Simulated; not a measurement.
A computed series for Mg2Ge: response to strain

Start from Mg2Ge in the anti-fluorite structure (space group Fm-3m, No. 225).

```
CELL_PARAMETERS angstrom
      0.00000     3.21058     3.21058
      3.21058     0.00000     3.21058
      3.21058     3.21058     0.00000
ATOMIC_POSITIONS crystal
  Ge 0.00000 0.00000 0.00000
  Mg 0.25000 0.25000 0.25000
  Mg 0.75000 0.75000 0.75000
```

Cartesian axes are those of the cell as printed.

Strains are applied to the cell and any free atomic positions relax; under biaxial strain the out-of-plane vector relaxes too; under stress the whole cell relaxes.

Calculations: PBE (PAW, no spin-orbit coupling), earlier PAW set.

Notes on the quantities. energy relative to the base: free energy F.

| variant | band gap | volume per atom | energy relative to the base |
|---|---|---|---|
| base | 0.17 eV | 22.06 Å³ | 0 meV/atom |
| biaxial strain +0.69 %, plane normal [001], relaxed out of plane | 0.12 eV | 22.31 Å³ | +0.8 meV/atom |
| isotropic strain −5.76 % | zero | 18.47 Å³ | +123 meV/atom |
| isotropic strain −3.12 % | 0.08 eV | 20.06 Å³ | +33 meV/atom |
| isotropic strain −1.25 % | 0.13 eV | 21.25 Å³ | +5.0 meV/atom |
| isotropic strain −0.76 % | 0.15 eV | 21.56 Å³ | +1.8 meV/atom |
| uniaxial stress, 1 GPa tension along z | 0.14 eV | 22.22 Å³ | +0.7 meV/atom |
| uniaxial stress, 5 GPa tension along z | zero | 22.90 Å³ | +19 meV/atom |
| uniaxial stress, 3 GPa tension along z | 0.08 eV | 22.54 Å³ | +6.5 meV/atom |
| uniaxial stress, 8 GPa tension along x | zero | 23.58 Å³ | +54 meV/atom |

A case with no gap was solved on a k-mesh chosen for an insulator, which is coarse for it. Beyond what the load breaks, stability against distortions was not tested. All final runs are without spin polarisation. Gaps under 0.05 eV, about the width of the smearing, are given as zero. The zero or small gap of Mg2Ge can change with the level of theory.
